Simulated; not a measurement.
Start from Rh in the fcc (Cu type) structure (space group Fm-3m, No. 225; a = 3.780 Å).

One thing is altered: Co takes the place of Rh on all its sites, then cell and atoms are relaxed.

Levels (PAW): PBEsol (420 eV, scalar-relativistic without spin-orbit coupling); r2SCAN (500 eV, spin-orbit coupling left out).

The geometry is relaxed with PBEsol.

```
Item                                Value
--------------------------  -------------
PBEsol magnetic state       ferromagnetic
PBEsol largest site moment         1.7 μB
PBEsol pressure                   0.0 GPa
```

Task: Predict the magnetic state, largest site moment and pressure from r2SCAN.

Result: The magnetic state stays ferromagnetic; the largest site moment grows from 1.66 μB to 1.92 μB; the pressure goes from zero to 9.1 GPa.

Magnetic state unchecked against other starts. The other levels were not relaxed again; they use the same geometry. Relaxations can't break the symmetry they start with, and stability was not tested.
